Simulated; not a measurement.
Consider Pb in the fcc (Cu type) structure (space group Fm-3m, No. 225; a = 4.934 Å; relaxed with 0.1 eV smearing). Axes: x, y, z lie along the cube axes.

Computed with Kohn–Sham DFT with the PBEsol functional, run with PAW and 420 eV plane waves, scalar-relativistic without spin-orbit coupling.

Strains are applied to the cell and any free atomic positions relax; under biaxial strain the out-of-plane vector relaxes too.

One change was made to it. Results:

```json
[
 {"quantity": "energy relative to the base (free energy F)", "base": "0 meV/atom", "after": "+2.4 meV/atom"},
 {"quantity": "shortest interatomic distance", "base": "3.489 Å", "after": "3.445 Å"}
]
```

Name the change that was made.
A. biaxial strain −1.25 %, plane normal [111], relaxed out of plane
B. biaxial strain −2.50 %, plane normal [111], relaxed out of plane
C. biaxial strain −1.67 %, plane normal [111], relaxed out of plane
D. biaxial strain +1.25 %, plane normal [111], relaxed out of plane

A, biaxial strain −1.25 %, plane normal [111], relaxed out of plane. For comparison, the shortest interatomic distance in the other runs: biaxial strain +1.25 %, plane normal [111], relaxed out of plane gives 3.477 Å; biaxial strain −1.67 %, plane normal [111], relaxed out of plane gives 3.431 Å; biaxial strain −2.50 %, plane normal [111], relaxed out of plane gives 3.402 Å.

Whether these cells are dynamically stable was not tested.
